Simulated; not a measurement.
The reference is ZrSiO4 (space group I4_1/amd, No. 141).

```cif
data_O16Si4Zr4
_chemical_formula_sum 'O16 Si4 Zr4'
_space_group_name_H-M_alt 'I41/amd :1'
_space_group_IT_number 141
_space_group_name_Hall 'I 4bw 2bw -1bw'
_cell_length_a 6.62378
_cell_length_b 6.62378
_cell_length_c 5.98864
_cell_angle_alpha 90.000
_cell_angle_beta 90.000
_cell_angle_gamma 90.000
loop_
_atom_site_label
_atom_site_type_symbol
_atom_site_symmetry_multiplicity
_atom_site_Wyckoff_symbol
_atom_site_fract_x
_atom_site_fract_y
_atom_site_fract_z
_atom_site_occupancy
O1 O 16 h 0.31597 0.00000 0.07090 1
Si1 Si 4 b 0.00000 0.00000 0.50000 1
Zr1 Zr 4 a 0.00000 0.00000 0.00000 1
```
(The calculation used a cell of 12 atoms; values per cell refer to that cell.)

Level of theory: plane-wave PAW DFT at the r2SCAN level (unnamed code 500 eV), no spin-orbit coupling.

For the base:

The lattice parameter a is 662.4 pm.

One thing is altered: cell and atoms relaxed at a pressure of 75 GPa.

**Question.** Estimate the effect on the lattice parameter a.

**Answer.** The lattice parameter a shrinks by 47.64 pm (662.4 pm → 614.7 pm).

Load acts through the strain it causes; cell and atoms are relaxed under it. Stability against distortions was not tested. Competing high-pressure phases were not computed.
